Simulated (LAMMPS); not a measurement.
Consider a symmetric tilt boundary about [001] in Ni (fcc), boundary plane (410) of one grain on (4-10) of the other (0 K).

Model: classical force field (static), pair style eam/alloy, file NiAlH_jea.eam.alloy; code LAMMPS.

```
Property                                                               Value
------------------------------------  --------------------------------------
boundary energy (lowest found)                                     1.16 J/m²
excess volume                                                         0.38 Å
Σ                                                                         17
rotation about the axis                                              28.07 °
disorientation (full cubic symmetry)                                 28.07 °
largest excess energy of an atom                                     0.36 eV
lattice constant at 0 K                                              3.520 Å
cost                                  about 60 core-seconds (a rough figure)
```

Potential: file NiAlH_jea.eam.alloy of the LAMMPS distribution; its header cites Moody and Baskes, Modell Sim Mater Sci Eng, 3, 289-307 (1995).
